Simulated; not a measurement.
**Generalised stacking-fault line: Y (hcp), pyramidal I {10-11} plane, cut in the gap of 0.46 Å, slip along 1/3<11-20>**

These are PBE (plane waves to 420 eV, PAW) values and carry that method's errors.

One fault in a tilted periodic cell of 10 layers (13.832 Å high, held); atoms relax along the normal alone, which with the held height raises the peaks somewhat. Slip vector 3.653 Å long. k-points: Γ-centred 12×6×3 mesh; occupations: Fermi-Dirac, 0.10 eV; spin polarisation not allowed. No spin-orbit coupling.

(fraction of slip, γ (mJ/m²)): (0.000, 0); (0.083, 47); (0.167, 155); (0.250, 257); (0.333, 310); (0.417, 317); (0.500, 313); (0.583, 317); (0.667, 310); (0.750, 257); (0.833, 155); (0.917, 47)

```
Item                                                                                               Result
--------------------------------------------------------------------------  -----------------------------
highest fault energy on the line                                            317 mJ/m² at 0.42 of the slip
inner minima (faults that can rest on this line)                              none on the points computed
steepest rise (ideal shear stress of rigid slip, from neighbouring points)                        3.5 GPa
pressure of the held cell at the peak                                                           -0.06 GPa
```
